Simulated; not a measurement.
Take BN in the h-BN type structure (space group P6_3/mmc, No. 194; a = 2.506 Å, c = 6.614 Å; layered, stacked along the Cartesian z axis) as the base. Axes: x lies along a and z along c of the hexagonal cell.

Calculations: PBE-D3(BJ) (PAW; 420 eV plane waves; no spin-orbit coupling).

Before the change:

The gap character is indirect, k = (0.267, 1/3, 0) in the run's primitive reciprocal basis → M and the pressure comes out as 0.00 GPa.

The change: tensile biaxial strain of 1.13 % in the plane normal to [001], as in epitaxy on a mismatched substrate; the out-of-plane cell vector and the atoms relax.

Problem. What does the calculation give for the gap character after the change?

Solution. The gap stays indirect, with both band edges at the same k-points of the mesh as before: k = (0.267, 1/3, 0) → M in the base cell's reciprocal basis.

Problem. Predict the new pressure.

Solution. The pressure (mean of the normal stresses, compression positive) goes from zero to -7.68 GPa.

Stability against distortions was not tested.
